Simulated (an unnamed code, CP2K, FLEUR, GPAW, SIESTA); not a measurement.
**YIn5Rh (P4/mmm, 7 atoms in the cell) computed with different codes at matched settings**

Self-consistent single point.

```xyz
7
Lattice="4.6378 0.0000 0.0000 0.0000 4.6378 0.0000 0.0000 0.0000 7.4429" Properties=species:S:1:pos:R:3 pbc="T T T"
Y      0.0000     0.0000     0.0000
In     0.0000     2.3189     2.2435
In     0.0000     2.3189     5.1994
In     2.3189     0.0000     2.2435
In     2.3189     0.0000     5.1994
In     2.3189     2.3189     0.0000
Rh     0.0000     0.0000     3.7215
```

Shared settings, as the unnamed code writes them: kpoints.mp_grid.grid = 5 5 3; scf.occupations.method = fermi_dirac; scf.occupations.width = 0.136 eV. Potentials and cutoffs stand in the table.

```
code                                                                                                                       model  pressure (GPa)  largest force (eV/Å)           cutoff
------  ------------------------------------------------------------------------------------------------------------------------  --------------  --------------------  ---------------
FLEUR                                               LDA (Perdew-Zunger), all-electron FLAPW (FLEUR), scalar-relativistic valence               –                 0.005  Kmax 4.2 1/bohr
CP2K                                        LDA (Pade form), GPW, DZVP-MOLOPT-SR-GTH basis, GTH-PADE potentials (GTH_POTENTIALS)           -4.53                 0.019      grid 500 Ry
SIESTA  LDA PW92, numerical atomic orbitals DZP, PseudoDojo LDA standard norm-conserving potentials (rewritten from UPF to PSML)           -4.62                 0.027      grid 300 Ry
GPAW                                                               LDA (Perdew-Wang 92), GPAW PAW datasets LDA (gpaw-data 1.0.1)           -4.97                 0.012           550 eV
unnamed                                                                                      LDA (PW92), PAW files made with PBE           -4.56                 0.006           420 eV
```

A dash marks a value that a program does not give, or that is left out as unsure.

On the unnamed code's run: spin polarisation is off.

The spread over the programs that give each value: pressure within 0.44 GPa; largest force within 0.022 eV/Å.

CP2K and SIESTA use small atom-centred bases, whose incompleteness enters pressures, forces and empty levels differently from a plane-wave cutoff. FLEUR treats all electrons, but the usual bases taken here (sphere radii, linearisation, local orbitals, empty states) were not tested for convergence, so the values are no reference for the others. The unnamed code's pressure is given at a fixed set of plane waves, as the other plane-wave codes print theirs.

The starting cell comes from a database of computed structures (which also holds hypothetical and non-ambient phases and stackings), without a prior relaxation at this level.

Keys are those of the unnamed code.
